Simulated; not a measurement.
**Pressure series in hypothetical rock salt ZnSe**

Start from ZnSe in the rock salt structure (space group Fm-3m, No. 225; a hypothetical phase, not in the database extracts checked).

```
CELL_PARAMETERS angstrom
      0.00000     2.63524     2.63524
      2.63524     0.00000     2.63524
      2.63524     2.63524     0.00000
ATOMIC_POSITIONS crystal
  Zn 0.00000 0.00000 0.00000
  Se 0.50000 0.50000 0.50000
```

Cell and atoms are relaxed at each pressure.

Level of theory: PBEsol, PAW, 420 eV (no spin-orbit coupling).

```tsv
P (GPa)	V (Å³/atom)
-2.01	18.782
-1.02	18.536
0.32	18.231
0.70	18.149
1.50	17.983
3.00	17.694
4.99	17.344
7.49	16.954
9.99	16.605
```

Q: Fit a third-order Birch–Murnaghan equation of state.

A: Least squares on P(V) = (3B₀/2)[(V₀/V)^(7/3) − (V₀/V)^(5/3)]·[1 + (3/4)(B₀′ − 4)((V₀/V)^(2/3) − 1)] gives V₀ = 18.30 Å³/atom, B₀ = 82 GPa and B₀′ = 4.6.

Load acts through the strain it causes; cell and atoms are relaxed under it. Whether these cells are dynamically stable was not tested. No other phases were tried under pressure. The base started in Pnma and relaxed to Fm-3m at this level. All final runs are without spin polarisation.
